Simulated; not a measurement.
**A computed series for ZnGeP2: response to strain**

Start from ZnGeP₂ in the chalcopyrite structure (space group I-42d, No. 122).

```
ZnGeP2
1.0
   -2.74995     2.74995     5.42220
    2.74995    -2.74995     5.42220
    2.74995     2.74995    -5.42220
Zn Ge P
2 2 4
Direct
  0.75000   0.25000   0.50000
  0.00000   0.00000   0.00000
  0.25000   0.75000   0.50000
  0.50000   0.50000   0.00000
  0.12838   0.12500   0.50338
  0.62162   0.62500   0.49662
  0.37500   0.87162   0.99662
  0.87500   0.37838   0.00338
```

Cartesian axes are those of the cell as printed.

Strains are applied to the cell and any free atomic positions relax; under biaxial strain the out-of-plane vector relaxes too; under stress the whole cell relaxes.

Levels (PAW): PBE (420 eV, no SOC); PBEsol (420 eV, scalar-relativistic without spin-orbit coupling).

The base cell above is that of PBE; each level relaxes its own structures.

Notes on the quantities. energy relative to the base: free energy F.

```tsv
case	energy relative to the base, PBE	energy relative to the base, PBEsol
biaxial strain −0.14 %, plane normal [001], relaxed out of plane	0.0 meV/atom	0.0 meV/atom
biaxial strain +1.85 %, plane normal [001], relaxed out of plane	+5.2 meV/atom	+5.4 meV/atom
isotropic strain −0.68 %	+2.0 meV/atom	+2.2 meV/atom
uniaxial strain ε_yy = +5.93 %	+25 meV/atom	+27 meV/atom
uniaxial strain ε_zz = −2.45 %	+4.7 meV/atom	+4.9 meV/atom
uniaxial stress, 2 GPa compression along z	+3.1 meV/atom	+2.8 meV/atom
uniaxial stress, 2 GPa tension along z	+2.8 meV/atom	+2.5 meV/atom
tensor shear ε_yz = −1.18 %	+2.2 meV/atom	+2.3 meV/atom
```

The two levels differ by at most about 1.2 meV/atom. They put the cases in the same order.

Beyond what the load breaks, stability against distortions was not tested.
